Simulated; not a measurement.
Starting structure for O on the 1x1 (111) surface of fcc Rh, one in a 2x2 cell, started at the site 'hollow Rh-Rh-Rh over Rh at depth 2.2 Å'.

```xyz
17
Lattice="5.4164 0.0000 0.0000 -2.7082 4.6908 0.0000 0.0000 0.0000 26.0000" Properties=species:S:1:pos:R:3 pbc="T T T"
Rh     0.0000     1.5636     9.7330
Rh    -1.3541     3.9090     9.7330
Rh     2.7082     1.5636     9.7330
Rh     1.3541     3.9090     9.7330
Rh     1.3541     0.7818    11.9106
Rh     0.0000     3.1272    11.9106
Rh     4.0623     0.7818    11.9106
Rh     2.7082     3.1272    11.9106
Rh     0.0000     0.0000    14.0894
Rh    -1.3541     2.3454    14.0894
Rh     2.7082     0.0000    14.0894
Rh     1.3541     2.3454    14.0894
Rh     0.0000     1.5636    16.2670
Rh    -1.3541     3.9090    16.2670
Rh     2.7082     1.5636    16.2670
Rh     1.3541     3.9090    16.2670
O      1.3541     2.3454    17.7270
```

Method: PBE (plane waves to 420 eV, PAW).

Model: 17-atom slab, 6.5 Å thick at the start under the adsorbate (thin: gaps and levels are the slab's own), 6x6x1 mesh, Fermi-Dirac 0.1 eV, dipole correction, 8 atoms held, the rest relaxed; start symmetry kept, larger cells not searched; no spin, no spin-orbit, no U, no dispersion correction. Held atoms (counted from 1): 1, 2, 3, 4, 5, 6, 7, 8.

Task: Which atoms move most when this structure relaxes, how far, and what energy is gained?

Result: the energy falls by 0.38 eV. At the end it is bonded to 3 Rh. In PBE this state lies 0.06 eV over the lowest of the starts that converged (the one begun at 'bridge Rh-Rh (span 2.7 Å)'; that names where O started, not where it ended, and O on Rh(111) prefers the fcc hollow to the bridge). The site here is the hcp hollow. Moves over a fifth of the largest (Å, atoms counted from 1):

```tsv
atom	Δx	Δy	Δz
O17	0.00	0.00	-0.20
Rh13	-0.04	-0.02	0.08
Rh15	0.04	-0.02	0.08
Rh16	0.00	0.05	0.08
```

Path of the relaxation:

```tsv
step	E − E_final (eV)	largest force component (eV/Å)
1	0.382	2.268
2	0.087	1.227
3	0.010	0.388
4	0.001	0.048
5	0.000	0.009
```
